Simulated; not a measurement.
We consider SiF4 (I-43m, No. 217, 5 atoms in the cell), described by PBE (plane waves, PAW).

Settings: plane-wave cutoff 520 eV, 10×10×10 k mesh, Fermi–Dirac smearing 0.01 eV, scalar-relativistic PAW data made under PBE.

Cell (relaxed at this level):

```xyz
5
Lattice="-2.8987 2.8987 2.8987 2.8987 -2.8987 2.8987 2.8987 2.8987 -2.8987" Properties=species:S:1:pos:R:3 pbc="T T T"
Si     0.0000     0.0000     0.0000
F      1.9881     1.9881     1.9881
F      0.9106     0.9106    -0.9106
F      0.9106    -0.9106     0.9106
F     -0.9106     0.9106     0.9106
```

Predict the band gap and smallest direct gap on the k points sampled.


* **band gap**: 7.82 eV (indirect)
* **smallest direct gap on the k points sampled**: 8.14 eV

Note: the relaxation could not lower the start's symmetry, so the cell can be a saddle point above a distorted one.

Computed values are for the static lattice.

It cost very roughly 4 core-minutes of CPU time.
